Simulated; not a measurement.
Starting geometry of a relaxation of a model of amorphous Si36O75H6, as a machine-learned potential (CHGNet) left it. It is a model cell: composition and starting density were chosen by hand, and all elements were melted together.

```xyz
117
Lattice="11.8082 0.0000 0.0000 0.0000 11.8082 0.0000 0.0000 0.0000 11.8082" Properties=species:S:1:pos:R:3 pbc="T T T"
Si     0.7973     9.1082    11.3494
Si     6.7753     9.2108     1.2667
Si    11.2390    11.6993     0.4936
Si     5.5608     2.1310    10.8968
Si     3.8565     9.5102     5.6647
Si     8.5746     3.6398     1.9191
Si     0.0093     3.2578     4.8430
Si     5.9948    11.0462    10.8627
Si     7.5555     8.1254     7.0450
Si    11.0800    11.0184     3.4109
Si     7.1844    11.1549     7.8472
Si     8.6090     5.8549     3.9208
Si     0.6701     5.4606     5.3936
Si     9.9723     6.2855     6.5609
Si     6.0034     6.4025     5.0322
Si     5.5705     3.9422     1.5493
Si     2.9632     7.0994     4.4633
Si     5.3597     1.4249     6.6431
Si     2.6404     8.3752     1.8268
Si    10.2230     7.4199    11.4503
Si     4.4115     5.5452     9.6339
Si     3.4494    10.0605     9.9387
Si     9.5293     8.4926     2.5275
Si    10.4350     4.2286    11.3905
Si     2.8501     0.0553     7.3966
Si     9.5629     4.0078     8.4280
Si     4.5028     1.8736     3.6749
Si     0.3295     0.4782     5.8198
Si     6.6251     3.5476     8.6347
Si     0.8868     2.5753     0.4646
Si     2.8894     2.9847    10.0803
Si     4.9286     7.9623     8.2275
Si     9.2854     1.2750     6.8664
Si     9.2123     1.6797     4.0683
Si     5.0017     6.7509     0.6356
Si     4.5206    10.5713     2.9969
O      9.1738     7.3310     3.5902
O      2.9823    11.1678     8.8434
O      3.2111     4.5996    10.1526
O     10.1135     3.6627     9.9032
O      3.0211     2.5281     3.8448
O      6.2317     2.5350     7.4320
O     10.2419     7.8977     1.2059
O      3.9847     6.6502     8.4907
O      5.3001     2.9927     2.8232
O      5.0534     3.1194     0.2559
O      4.5719     6.8556     4.3832
O      3.6947     7.7046     0.7788
O     10.2916     5.3295     7.8355
O      8.4667     0.3531     7.9207
O     11.6476     7.9151    10.7887
O      9.0993     5.4704     5.4349
O      6.9716     5.8004     3.8609
O      8.9585     7.9984    10.6055
O      8.1666     9.2544     2.0722
O      2.1308     9.2770    10.4306
O      6.0426    11.7658     6.8586
O      5.3146     1.7461     5.0685
O      1.2724     8.7159     1.0489
O      4.6354     8.7135     6.8301
O      6.5274     7.5887     8.2333
O      9.7464     2.6716     7.5234
O      6.5309    11.0483     9.3293
O      9.2127     4.8254     2.8263
O      3.1492    10.8429     6.1955
O      6.1470     0.7330    11.5009
O     10.6572     0.5103     6.4550
O      2.2030     5.9844     5.3731
O     11.4295     6.6386     5.8502
O     11.7989    10.5165    11.3337
O     10.3402     2.7938     4.4284
O      2.6618     8.5426     5.1611
O      6.9174     9.9132    11.5962
O     10.1131     5.8067    11.4405
O      8.3571     2.2784     2.8182
O      5.1461     6.3006    10.8796
O      1.0518     2.4912     2.0671
O      9.0857     7.5561     7.0860
O      5.7488     5.2045     6.0882
O      9.8413     0.2497     3.6409
O      9.5244     3.3579     0.6370
O      8.4027     1.4737     5.4839
O     11.7825     1.3191    11.7662
O      6.2851     7.6626     1.0809
O      2.3156     2.4867    11.5104
O      5.7544    10.1832     2.0447
O      0.3634     4.0710     6.2621
O      4.5392     8.9981     9.3889
O      0.4040     4.6144     3.9596
O      1.2856     0.4432     7.1467
O      3.1908     9.7943     2.4425
O     10.5010     9.5122     3.3322
O      2.3508     7.2323     2.9617
O      0.8166     1.8251     4.9762
O      4.3718    10.8012    11.0637
O      1.8493     2.8844     8.8452
O      4.3597     0.3839     2.9910
O      4.8688     9.9784     4.4821
O      4.2624     2.0676     9.8924
O      4.8586     5.4127     1.5654
O      6.8088     2.7424    10.0401
O      7.9772     4.3759     8.3752
O      6.8496     7.6823     5.6364
O      7.1583     4.1595     1.3489
O      0.1764     3.9676    11.7867
O     11.8044    11.4072     2.0109
O      7.6640     9.7366     7.2291
O      9.6036    11.6766     0.4298
O      3.8186     1.3476     7.2079
O      0.3244    11.1034     4.6871
O      5.4530     4.6467     8.7793
H      8.5255     8.8362    10.8546
H      9.1689     0.7379     0.3901
H      5.4049     5.3301     6.9922
H      1.4899     2.0679     8.4605
H      2.3407     2.0697     4.3943
H      1.9066     2.6457     2.5410
```

Method: PBE, scalar-relativistic without spin-orbit coupling (plane waves to 420 eV, PAW). Sampling: the zone centre alone; Fermi-Dirac width 0.02 eV; no spin polarisation. The cell may change its shape at fixed volume.

Neighbours within Si-Si 2.60 Å, Si-O 1.88 Å, Si-H 1.70 Å, O-O 1.58 Å, O-H 1.22 Å, H-H 0.90 Å count as bonded. Two cations that share two anions don't count as bonded, nor two that share one unless they lie closer than Si-Si 2.38 Å.

Question: What does the relaxation do?

Answer: The energy falls by 3 meV/atom in 18 steps, and the largest force component goes from 0.20 to 0.030 eV/Å. The run converged. Stress components of up to 2.3 GPa stay. Mean coordination at one set of cut-offs (metal atoms count anions alone where O, N, F or Cl are present): Si 4.00 to 4.00, O 2.00 to 2.00, H 1.00 to 1.00.

Question: Which 12 atoms move most, and how (Å, apart from the cell's own change and a common shift)?

Answer: 
```
atom     dx     dy     dz
----  -----  -----  -----
H115  -0.57  -0.32   1.15
O96   -0.16  -0.67   0.34
H114  -0.38   0.04  -0.25
O39   -0.14  -0.18  -0.35
O85    0.07   0.23   0.25
O101  -0.02  -0.23  -0.21
O77   -0.15   0.25   0.07
H113   0.02  -0.26   0.15
O46    0.21   0.09  -0.17
O76   -0.25  -0.09  -0.06
O70    0.22   0.13   0.02
O41   -0.03  -0.19  -0.14
```
